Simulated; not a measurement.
A calculation on TaS2 (R3m, No. 160, 3 atoms in the cell; start mp-10014; the layered 3R polytype) returned lattice constant a 3.300 Å, lattice parameter c 17.876 Å, equilibrium volume per atom 18.74 Å³/atom.

Which level of theory produced these numbers?
(A) PBE
(B) PBE-D4
(C) PBE-D3(BJ)
(D) LDA

C, PBE-D3(BJ)

The others give: PBE 3.341 Å, 20.937 Å, 22.49 Å³/atom; LDA 3.269 Å, 17.722 Å, 18.23 Å³/atom; PBE-D4 3.311 Å, 18.197 Å, 19.20 Å³/atom.

Unless a cell is named, each level is at its own relaxed cell (LDA 18.23, PBE 22.49, PBE-D3(BJ) 18.74, PBE-D4 19.20 Å³/atom).

Caveats: the relaxation could not lower the start's symmetry, so the cell can be a saddle point above a distorted one (PBE, LDA, PBE-D4, PBE-D3(BJ)). The program's density-functional and Hartree–Fock values are scalar-relativistic unless marked +SOC, with PAW data made under PBE.

A start named mp-… is a Materials Project structure, which need not be a measured phase.
